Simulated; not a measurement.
**NbN, response to strain and stress**

The parent structure is NbN in the rock salt structure (space group Fm-3m, No. 225; a = 4.412 Å; relaxed with 0.1 eV smearing). Axes: x, y, z lie along the cube axes.

Atoms relax in every strained cell; under biaxial strain the out-of-plane vector relaxes, under stress the whole cell.

The values are results of Kohn–Sham DFT with the r2SCAN functional, run with PAW and 500 eV plane waves, without spin-orbit coupling, not measurements.

Notes on the quantities. energy relative to the base: free energy F.

| change | shortest interatomic distance | space group | energy relative to the base | pressure |
|---|---|---|---|---|
| base | 2.206 Å | Fm-3m (No. 225) | 0 meV/atom | 0.0 GPa |
| biaxial strain −2.39 %, plane normal [001] | 2.153 Å | I4/mmm (No. 139) | [?] | 14.2 GPa |
| isotropic strain −3.01 % | 2.140 Å | Fm-3m (No. 225) | +98 meV/atom | 36.1 GPa |
| uniaxial strain ε_xx = −2.21 % | 2.157 Å | I4/mmm (No. 139) | +12 meV/atom | 8.0 GPa |
| uniaxial strain ε_xx = −0.49 % | 2.195 Å | I4/mmm (No. 139) | +0.6 meV/atom | 1.6 GPa |
| uniaxial strain ε_yy = −3.38 % | 2.131 Å | I4/mmm (No. 139) | +30 meV/atom | [?] |
| uniaxial strain ε_yy = +1.13 % | 2.206 Å | [?] | +2.8 meV/atom | -3.4 GPa |
| uniaxial strain ε_zz = −0.47 % | 2.196 Å | I4/mmm (No. 139) | +0.5 meV/atom | 1.6 GPa |
| uniaxial strain ε_zz = +3.30 % | 2.206 Å | [?] | +22 meV/atom | -9.0 GPa |
| 2 GPa uniaxial tension along x | 2.205 Å | I4/mmm (No. 139) | +0.2 meV/atom | – |

Task: Complete the table.

Result: 
- biaxial strain −2.39 %, plane normal [001], energy relative to the base: +32 meV/atom
- uniaxial strain ε_yy = −3.38 %, pressure: 12.9 GPa
- uniaxial strain ε_yy = +1.13 %, space group: I4/mmm (No. 139)
- uniaxial strain ε_zz = +3.30 %, space group: I4/mmm (No. 139)

Relaxations keep the symmetry that start and load share; stability was not tested.
